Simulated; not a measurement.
Pulling apart hcp Hf on a (11-20) plane

A periodic column of 16 atoms of hcp Hf on a (11-20) plane, 12.8 Å high with a cross-section of 28.13 Å², is opened rigidly by δ between two planes (Hf and Hf) that lie 1.60 Å apart in the crystal; no atom relaxes. E is the energy per area over the closed crystal. It reaches 3.75 J/m² at δ = 3.5 Å and 3.966 J/m² at 7 Å, which is taken as W, the work of separation into unrelaxed faces. Rose's binding relation, made for metals, has E = W·[1 - (1 + t)·exp(-t)] with t = δ/λ, so each row gives a t, and t should be a line through zero in δ. At large t a small error in W moves t much: 1 % in W is about 0.05 at t = 3. The numbers are results of PBE (plane waves to 420 eV, PAW), not measurements. All rows share a 8×8×4 k mesh and Fermi-Dirac smearing of 0.1 eV (energies taken to zero smearing), without spin polarisation or spin-orbit coupling.

```
δ (Å)     t  E (J/m²)
-----  ----  --------
0.30   0.39     0.231
0.45   0.58     0.453
0.60   0.76     0.705
0.80   1.01     1.067
1.00   1.27     1.434
1.70      ?         ?
```

Task: Using a straight line, estimate the missing t at δ = 1.70 from the other rows, showing the fit.

Result: With u = δ - 0.63, the rows have u = -0.33000, -0.18000, -0.03000, 0.17000, 0.37000. Means: u 0, t 0.802. About the means, the sum of products is 0.38570 and the sum of squares of u is 0.30800; the slope is their ratio. Least squares gives t = 0.802 + 1.252·u. Residuals (row less fit): 0.001, 0.003, -0.004, -0.005, 0.005; standard error 0.005 (degrees of freedom: 3). The slope gives λ = 0.80 Å, and the line's value at δ = 0 is 0.01, where the relation has zero. The relation's largest opening stress is W/(e·λ) = 3.966/(2.718 × 0.80) × 10 = 18 GPa; the steepest step between computed openings has 18 GPa. At the withheld row, u = 1.07000, so t = 0.802 + 1.252 × 1.07000 = 2.142. The calculation gives 2.20, 0.058 above the prediction (3.2 % of the range of t in the table). The row lies outside the fitted rows, so this is an extrapolation.

 Openings of 0.15, 1.3, 2.2 and 2.8 Å were run too and aren't shown. Only series are tabulated where E rises all the way to W of 0.6 J/m² or more and the shown t lie near a line through zero, so the table doesn't show how often the relation holds.

In energy, the predicted t means E = 3.966 × [1 - (1 + 2.14)·exp(-2.14)] = 2.50 J/m², against 2.56 J/m² from the run.

Each row is one calculation, so residuals can be the form's limits or numerical noise.
